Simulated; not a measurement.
A 27-atom cell of Se on the Te site in monolayer Te3, charge 0, off equilibrium (a step of a relaxation). Level of theory: PBE, PAW (plane waves to 420 eV). 3×3×1 Γ-centred k-points, no spin polarisation. The relaxation began from host sites, with small random moves.

```
27
Lattice="12.716 0.000 0.000 -6.358 11.012 0.000 0.000 0.000 20.000" Properties=species:S:1:pos:R:3 pbc="T T T"
Te    -0.002     0.005     9.940
Se    -0.009     2.428    11.754
Te     2.120     1.231     8.194
Te    -2.115     3.713    10.043
Te    -2.127     6.120    11.815
Te    -0.003     4.886     8.191
Te    -4.241     7.341    10.009
Te    -4.231     9.791    11.815
Te    -2.118     8.559     8.184
Te     4.232    -0.006     9.998
Te     4.247     2.450    11.812
Te     6.360     1.230     8.183
Te     2.062     3.664    10.016
Te     2.113     6.121    11.805
Te     4.238     4.900     8.196
Te     0.002     7.350     9.998
Te     0.007     9.787    11.806
Te     2.121     8.562     8.181
Te     8.485     0.004     9.999
Te     8.470     2.442    11.812
Te    10.604     1.225     8.195
Te     6.363     3.667    10.006
Te     6.362     6.112    11.805
Te     8.478     4.903     8.186
Te     4.242     7.333    10.002
Te     4.235     9.796    11.815
Te     6.353     8.572     8.187
```

Q: Which atoms (counted from 1) feel the largest forces, and how much energy is released by the end of this relaxation?

A: 
```tsv
atom	Fx	Fy	Fz	size (eV/Å)
Se2	0.02	0.10	-0.87	0.87
Te1	-0.06	0.22	0.46	0.52
Te4	0.20	-0.35	0.06	0.40
Te13	-0.05	-0.13	0.26	0.29
```
Relaxation lowers the energy by 0.14 eV.
